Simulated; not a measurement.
A15 Cr₃Si, treated with RPBE (plane waves, PAW).

Numerical settings: plane-wave cutoff 520 eV, 12×12×12 k mesh, Fermi–Dirac smearing 0.05 eV, no spin polarisation, scalar-relativistic PAW data made under PBE.

Computed points:

```json
[
 {"V (Å³/atom)": "11.006", "E − E_lowest (meV/atom)": "34.23", "P (GPa)": "16.47"},
 {"V (Å³/atom)": "11.240", "E − E_lowest (meV/atom)": "14.68", "P (GPa)": "10.39"},
 {"V (Å³/atom)": "11.474", "E − E_lowest (meV/atom)": "3.55", "P (GPa)": "4.93"},
 {"V (Å³/atom)": "11.708", "E − E_lowest (meV/atom)": "0.00", "P (GPa)": "0.01"},
 {"V (Å³/atom)": "11.942", "E − E_lowest (meV/atom)": "3.28", "P (GPa)": "-4.42"},
 {"V (Å³/atom)": "12.176", "E − E_lowest (meV/atom)": "12.69", "P (GPa)": "-8.40"},
 {"V (Å³/atom)": "12.411", "E − E_lowest (meV/atom)": "27.62", "P (GPa)": "-11.98"}
]
```

Question: Estimate the bulk modulus from the pressures at 11.474 and 11.942 Å³/atom, and compare it with a fit to all energies.

Answer: B = −V dP/dV. Between V = 11.474 and 11.942 Å³/atom, dP/dV = (-4.42 − (4.93))/(11.942 − 11.474) = -20.0 GPa per Å³/atom; at the midpoint 11.708 Å³/atom this gives B ≈ 234 GPa. The third-order Birch–Murnaghan fit gives V0 = 11.709 Å³/atom, B0 = 233 GPa, B′ = 4.3, which lies within 1 % of that estimate.

The computed numbers hold no vibrational or temperature effects.
